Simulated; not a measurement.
```
CELL_PARAMETERS angstrom
      2.85557     0.00000     0.00000
     -1.42778     2.47299     0.00000
      0.00000     0.00000    28.19027
ATOMIC_POSITIONS crystal
  Al 0.00000 0.00000 0.00042
  Al 0.66667 0.33333 0.08373
  Al 0.33333 0.66667 0.16627
  Al 0.00000 0.00000 0.24958
  Al 0.33333 0.66667 0.33375
  Al 0.00000 0.00000 0.41706
  Al 0.66667 0.33333 0.49960
  Al 0.33333 0.66667 0.58292
  Al 0.66667 0.33333 0.66708
  Al 0.33333 0.66667 0.75040
  Al 0.00000 0.00000 0.83294
  Al 0.66667 0.33333 0.91625
```

Level of theory: PBE (plane waves to 420 eV, PAW). Spin–orbit coupling is left out. Its k-point mesh 27×27×4, Fermi–Dirac width 0.1 eV.

Question: Which polytype is this, and how does it compare with the cubic form?

Answer: Al 12R (hcch), stacking ACBABACBCBAC, hexagonality 50 %, space group R-3m (a stacking that need not occur in nature); +13 meV/atom against 3C, layer spacing over a = 0.8227 (ideal 0.8165).
